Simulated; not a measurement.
Diamond (C, R-3m when stretched along [111]), r2SCAN, rigid bands run with an electronic-structure code: Condition of this run: uniaxial stress along [111] of -33 GPa (compression positive) (the target of the relaxation). band gap 4.25 eV, N_c = 5.77e19 cm⁻³ and N_v = 2.42e19 cm⁻³ at 300 K, conductivity masses of 0.393 mₑ (electrons) and 0.450 mₑ (holes). Take k_BT = 0.02585 eV.

Task: A film of it is 5 nm thick. Estimate the confinement energies in an infinite well.

Result: ħ²π²/(2m t²) = 0.376 eV·nm²/(m/mₑ × t²) gives 38.3 meV for electrons and 33.4 meV for holes, so the gap would widen to about 4.32 eV. Finite barriers and nonparabolic bands lower this, and with several valleys or bands the heaviest mass along the normal sets the lowest level, not this average.

Task: What built-in voltage has an abrupt junction with N_A = 1e16 and N_D = 1e17 cm⁻³, all dopants ionised?

Result: V_bi = E_g/e − (k_BT/e) ln(N_c N_v/(N_A N_D)) = 4.25 − 0.02585 × 14.15 = 3.88 V. It follows the computed gap one for one.

Task: What thermal injection velocity √(2k_BT/πm) limits a ballistic channel?

Result: 8.58e6 cm/s for electrons and 8.02e6 cm/s for holes, a ratio of √(m_h/m_e) = 1.07, for dilute carriers.

Rigid, parabolic bands with the computed gap; masses take one relaxation time for all states. Spin-orbit coupling is left out. Geometry: cell and atoms relaxed with PBEsol.
